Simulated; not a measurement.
We look at the energy change on adding O to slab B from O2 (gas). Reaction: cell B + 1/2 O2 (gas) → cell A. The sign is products less reactants.

Cell A: a slab of Co (hcp, P6₃/mmc) cut along (0001), 4 atoms, hexagonal cell of 2.49 Å (5.4 Å²), symmetry P3m1 within 0.02 Å, 5.2 Å thick under 16 Å of vacuum, in-plane vectors held at the crystal's; planes from bottom to top: Co × 3 | O, its two faces unlike (dipole correction applied); added, foreign or displaced atoms, above the top plane: O bound to 3 Co at 1.78 Å; against B it holds O more, on a cell with one atom a plane; spin state with PBE: parallel moments, net moment 3.7 μB a cell, k-point mesh 21×21×1.
```yaml
crystal:
  lattice:
    - [2.49334, 0.00000, 0.00000]
    - [-1.24667, 2.15930, 0.00000]
    - [0.00000, 0.00000, 21.13755]
  atoms:
    - { symbol: Co, position: [0.00000, 0.00000, 0.37778] }
    - { symbol: Co, position: [0.33333, 0.66667, 0.47002] }
    - { symbol: Co, position: [0.00000, 0.00000, 0.57270] }
    - { symbol: O, position: [0.66667, 0.33333, 0.62235] }
```

Cell B: a sheet of composition Co3 laid out as a (0001) plane of Co (hcp, P6₃/mmc), 3 atoms, hexagonal cell of 2.49 Å (5.4 Å²), symmetry P-6m2 within 0.02 Å, 4.0 Å thick under 16 Å of vacuum, in-plane vectors held at the crystal's; planes from bottom to top: Co × 3; all atoms within 0.5 Å of the crystal's sites, in a cell too small to show a reconstruction; a model cell; spin state with PBE: parallel moments, net moment 5.1 μB a cell, k-point mesh 21×21×1.
```
CELL_PARAMETERS angstrom
      2.49334     0.00000     0.00000
     -1.24667     2.15930     0.00000
      0.00000     0.00000    20.02887
ATOMIC_POSITIONS crystal
  Co 0.00000 0.00000 0.40107
  Co 0.33333 0.66667 0.50000
  Co 0.00000 0.00000 0.59893
```

Reference: an isolated O2 molecule (triplet) in a box of 11 × 11 × 13 Å.

Plane-wave PAW calculations with the program, its PAW set soft_1, cutoff 420 eV, 500 eV for r2SCAN. The structures are at rest with PBE, within the held lattices; other levels are single points on them. Neutral cells; Fermi-Dirac smearing of at most 0.10 eV in the solids, energies taken to zero width. The lattices are those relaxed with PBE or held as stated, so at other levels the solids can be strained, which adds to the spread. A dispersion term (D3(BJ), or D4 for r2SCAN) was computed beside these levels and is taken off wherever the name lacks it. Space groups of crystals are read within 0.01 Å. Static lattices, no vibrational contributions. The d electrons get no Hubbard U. No search over spin orders was made beyond those shown. Values are for these cell sizes. The state moves with the level: A has a net moment of 4.1 μB with r2SCAN and 3.7 μB with PBE. Cell A has symmetry P3m1 within 0.02 Å and got no random move, so less symmetric positions, which may lie lower, weren't tried. Cell B has symmetry P-6m2 within 0.02 Å and got no random move, so less symmetric positions, which may lie lower, weren't tried.

### Question
Predict the value from r2SCAN.

### Answer
-1.88 eV, for cell B + 1/2 O2 (gas) → cell A.

### Question
How does the value move with the functional?

### Answer
| Level | value (eV) | less r2SCAN |
|---|---|---|
| PBE | -1.70 | 0.18 |

The levels shown span 0.18 eV, from r2SCAN (-1.88) to PBE (-1.70).
